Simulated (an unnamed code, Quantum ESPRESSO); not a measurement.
An unnamed-code input for a self-consistent single point of Hf2SbP (P6_3/mmc, 8 atoms in the cell) (DFT, LDA (PW92), plane waves, PAW files made with PBE):

Unnamed-code input:
```yaml
crystal:
  lattice:
    - [3.839656, 0.000000, 0.000000]
    - [-1.919828, 3.325240, 0.000000]
    - [0.000000, 0.000000, 13.210891]
  atoms:
    - { symbol: Hf, position: [0.666667, 0.333333, 0.897740] }
    - { symbol: Hf, position: [0.333333, 0.666667, 0.102260] }
    - { symbol: Hf, position: [0.333333, 0.666667, 0.397740] }
    - { symbol: Hf, position: [0.666667, 0.333333, 0.602260] }
    - { symbol: Sb, position: [0.333333, 0.666667, 0.750000] }
    - { symbol: Sb, position: [0.666667, 0.333333, 0.250000] }
    - { symbol: P, position: [0.000000, 0.000000, 0.000000] }
    - { symbol: P, position: [0.000000, 0.000000, 0.500000] }
kpoints:
  mp_grid: { grid: [5, 5, 2] }
hamiltonian:
  xc: lda
  pseudopotentials: { paw: { folder: ./paw }, kind: paw }
scf:
  occupations: { method: fermi_dirac, width: 0.1 }
output:
  forces: true
  eigenvalues: true
  stress: true
```

Problem. Write the same calculation as an input for Quantum ESPRESSO.

Solution. One input that does it (others would too):

```fortran
&CONTROL
  calculation = 'scf'
  prefix = 'hf2sbp'
  outdir = './work'
  pseudo_dir = './'
  tprnfor = .true.
  tstress = .true.
/
&SYSTEM
  ibrav = 0
  nat = 8
  ntyp = 3
  ecutwfc = 40
  ecutrho = 320
  occupations = 'smearing'
  smearing = 'fermi-dirac'
  degauss = 0.0073499
/
&ELECTRONS
  conv_thr = 1.0d-9
/
ATOMIC_SPECIES
Hf   178.4900  hf_lda_v1.uspp.F.UPF
Sb   121.7600  sb_lda_v1.4.uspp.F.UPF
P     30.9738  p_lda_v1.5.uspp.F.UPF
CELL_PARAMETERS {bohr}
   7.2558986480     0.0000000000     0.0000000000
  -3.6279493240     6.2837925564     0.0000000000
   0.0000000000     0.0000000000    24.9649658523
ATOMIC_POSITIONS {crystal}
Hf    0.6666666667    0.3333333333    0.8977400000
Hf    0.3333333333    0.6666666667    0.1022600000
Hf    0.3333333333    0.6666666667    0.3977400000
Hf    0.6666666667    0.3333333333    0.6022600000
Sb    0.3333333333    0.6666666667    0.7500000000
Sb    0.6666666667    0.3333333333    0.2500000000
P     0.0000000000    0.0000000000    0.0000000000
P     0.0000000000    0.0000000000    0.5000000000
K_POINTS {automatic}
5 5 2  0 0 0
```

Basis settings and potentials, where a program has them, do not carry over. This input uses DFT, LDA (PZ), plane waves, GBRV 1.5 ultrasoft (LDA) pseudopotentials. LDA parametrisations can differ slightly between programs.

The starting cell comes from a database of computed structures (which also holds hypothetical and non-ambient phases and stackings), without a prior relaxation at this level. Its lattice was rescaled by a random factor within 2.5 % of one.
